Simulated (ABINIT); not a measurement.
Worked example: self-consistent single point of LaAlO3 (Pm-3m, 5 atoms in the cell) in ABINIT.

Level of theory: LDA (PW92), spin-orbit coupling, PAW (JTH v2.0 LDA PAW) (plane waves; ABINIT).

```
LaAlO3
1.0
    3.86618     0.00000     0.00000
    0.00000     3.86618     0.00000
    0.00000     0.00000     3.86618
La Al O
1 1 3
Direct
  0.50000   0.50000   0.50000
  0.00000   0.00000   0.00000
  0.00000   0.50000   0.00000
  0.50000   0.00000   0.00000
  0.00000   0.00000   0.50000
```

Reference input (self-consistent single point, DFT, PBE, plane waves, PAW (JTH v2.0 PBE PAW)): pseudos = [La.GGA_PBE-JTH.xml, Al.GGA_PBE-JTH.xml, O.GGA_PBE-JTH.xml]; ecut = 26 Ha; pawecutdg = 52 Ha; pawxcdev = 0; occopt = 1; ngkpt = 6 6 6; nshiftk = 1; shiftk = 0 0 0; potentials = JTH v2.0 PBE PAW; nband = 18; kptopt = 1; nstep = 60. This run's input differs from it in these lines:

```diff
@@ -1,4 +1,4 @@
-# LaAlO3, JTH v2.0 PBE PAW
+# LaAlO3, JTH v2.0 LDA PAW
 pp_dirpath "./"
-pseudos "La.GGA_PBE-JTH.xml, Al.GGA_PBE-JTH.xml, O.GGA_PBE-JTH.xml"
+pseudos "La.LDA_PW-JTH.xml, Al.LDA_PW-JTH.xml, O.LDA_PW-JTH.xml"
 acell 3*1.0
@@ -21,5 +21,7 @@
 pawxcdev 0
+nspinor 2
+nspden 1
 occopt 1
-nband 18
-kptopt 1
+nband 36
+kptopt 4
 ngkpt 6 6 6
```

Its files differ too (potentials: JTH v2.0 PBE PAW → JTH v2.0 LDA PAW).

Log, with long lists cut:

```
--- !BeginCycle
solver: {iscf: 17, nstep: 60, nline: 4, wfoptalg: 10, }
tolerances: {tolvrs: 1.00E-10, }
...

     iter   Etot(hartree)      deltaE(h)  residm     nres2
 ETOT  1  -82.386441862065    -8.239E+01 4.344E-01 1.599E+01
 ETOT  2  -83.254831111529    -8.684E-01 6.497E-02 1.481E+01
 ETOT  3  -83.175913743422     7.892E-02 3.227E-02 3.272E+00
 ETOT  4  -83.166421611767     9.492E-03 1.703E-02 1.076E+00
 ETOT  5  -83.161176551142     5.245E-03 2.103E-02 7.755E-01
   [... 8 lines left out ...]
 ETOT 14  -83.159237736502     8.297E-10 3.448E-04 4.650E-09
 ETOT 15  -83.159237736509    -7.276E-12 1.953E-04 1.224E-10
 ETOT 16  -83.159237736510    -8.669E-13 2.764E-04 1.360E-10
 ETOT 17  -83.159237736509     1.066E-12 1.121E-04 1.317E-12
 At SCF step   17       nres2   =  1.32E-12 < tolvrs=  1.00E-10 =>converged.

 Cartesian components of stress tensor (hartree/bohr^3)
  sigma(1 1)=  6.24460232E-04  sigma(3 2)=  0.00000000E+00
  sigma(2 2)=  6.24460232E-04  sigma(3 1)=  0.00000000E+00
  sigma(3 3)=  6.24460232E-04  sigma(2 1)=  0.00000000E+00

 ----iterations are completed or convergence reached----

 reduced coordinates (array xred) for    5 atoms
       0.500000000000      0.500000000000      0.500000000000
       0.000000000000      0.000000000000      0.000000000000
       0.000000000000      0.500000000000      0.000000000000
       0.500000000000      0.000000000000      0.000000000000
       0.000000000000      0.000000000000      0.500000000000
 cartesian forces (eV/Angstrom) at end:
    1     -0.00000000000000    -0.00000000000000    -0.00000000000000
   [... lines left out ...]
 Fermi (or HOMO) energy (hartree) =   0.19301   Average Vxc (hartree)=  -0.44062
 Fermi (or HOMO) energy (eV) =   5.25207   Average Vxc (eV)= -11.98998
   [... lines left out ...]
local_psp           : -4.62026556871266E+01
total_energy        : -8.31592376620503E+01
total_energy_eV     : -2.26287793752702E+03
...

-Cartesian components of stress tensor (GPa)         [Pressure= -1.8372E+01 GPa]
- sigma(1 1)=  1.83722512E+01  sigma(3 2)=  0.00000000E+00
- sigma(2 2)=  1.83722512E+01  sigma(3 1)=  0.00000000E+00
- sigma(3 3)=  1.83722512E+01  sigma(2 1)=  0.00000000E+00

 Calculation completed.
```

The run converged in 17 iterations. Against the reference run the pressure goes from -7.42 to -18.37 GPa and the gap on the mesh goes from 3.403 to 3.299 eV.

The starting cell comes from a database of computed structures (which also holds hypothetical and non-ambient phases and stackings), without a prior relaxation at this level. Its lattice was rescaled by a random factor within 2.5 % of one. With a pressure of about -18 GPa the cell is away from its equilibrium volume at this level.

Cost on one core of a shared machine: roughly 5 min.
